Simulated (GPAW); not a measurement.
## A short convergence ladder for KF (Fm-3m, 2 atoms in the cell)

```xyz
2
Lattice="0.0000 2.6884 2.6884 2.6884 0.0000 2.6884 2.6884 2.6884 0.0000" Properties=species:S:1:pos:R:3 pbc="T T T"
K      0.0000     0.0000     0.0000
F      2.6884     2.6884     2.6884
```

Base method: PBE, GPAW PAW datasets PBE (gpaw-data 1.0.1) (plane waves; GPAW).

Base settings: mode = pw; ecut = 900 eV; xc = PBE; kpts = 6 6 6; mesh shift (steps) = 0 0 0; occupations.name = fermi-dirac; occupations.width = 0.05 eV; nbands = -4; convergence.bands = -2; symmetry.symmorphic = false.

Core times come from one kind of shared machine, to one figure; runs under 30 s give none.

**Zone-centre phonons against the cutoff**

In this ladder: occupations.width = 0 eV; symmetry.symmorphic = default; symmetry.tolerance = default; convergence.density = 1e-05 e/electron; symmetry.point_group = false; displacement = 0.02 Å.

The mesh stays at the base's, so the ladder's end is converged at best in this setting alone.

Frequencies are those of the unrelaxed cell, without the LO-TO term of polar crystals.

Only quantities that move along the ladder and can be compared are tabulated.

```csv
ecut,highest zone-centre frequency (cm⁻¹),core time / last (rough)
450 eV,172.0,0.3
540 eV,177.6,0.5
765 eV,176.7,0.4
900 eV,176.2,1
```

Coarsest ecut that holds the highest zone-centre frequency within 1 cm⁻¹ of the last step, with all finer ones: 765 eV, at about 0.4 of the last step's time; the step before is off by 1.4 cm⁻¹.

On the base run: the starting cell has typed, rounded lattice constants, without a prior relaxation at this level. Its lattice was rescaled by up to half a per cent.
